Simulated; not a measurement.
# Si: response to strain

Base system: Si in the diamond structure (space group Fd-3m, No. 227).

```
CELL_PARAMETERS angstrom
      0.00000     2.73515     2.73515
      2.73515     0.00000     2.73515
      2.73515     2.73515     0.00000
ATOMIC_POSITIONS crystal
  Si 0.00000 0.00000 0.00000
  Si 0.25000 0.25000 0.25000
```

Cartesian axes are those of the cell as printed.

Strains are applied to the cell and any free atomic positions relax; under biaxial strain the out-of-plane vector relaxes too.

All numbers come from an electronic-structure code, PBE, PAW, cutoff 420 eV, without spin-orbit coupling.

Candidates:
(a) biaxial strain +1.00 %, plane normal [001], relaxed out of plane
(b) biaxial strain +3.00 %, plane normal [001], relaxed out of plane
(c) biaxial strain +2.50 %, plane normal [001], relaxed out of plane
(d) biaxial strain −0.50 %, plane normal [001], relaxed out of plane
(e) biaxial strain +1.50 %, plane normal [001], relaxed out of plane

Notes on the quantities. in-plane stress: mean in-plane stress (compression positive).

Order them by in-plane stress, highest first.

(d) biaxial strain −0.50 %, plane normal [001], relaxed out of plane (+0.8 GPa), (a) biaxial strain +1.00 %, plane normal [001], relaxed out of plane (-1.6 GPa), (e) biaxial strain +1.50 %, plane normal [001], relaxed out of plane (-2.4 GPa), (c) biaxial strain +2.50 %, plane normal [001], relaxed out of plane (-3.9 GPa), (b) biaxial strain +3.00 %, plane normal [001], relaxed out of plane (-4.6 GPa)

No phonon test of stability was made.
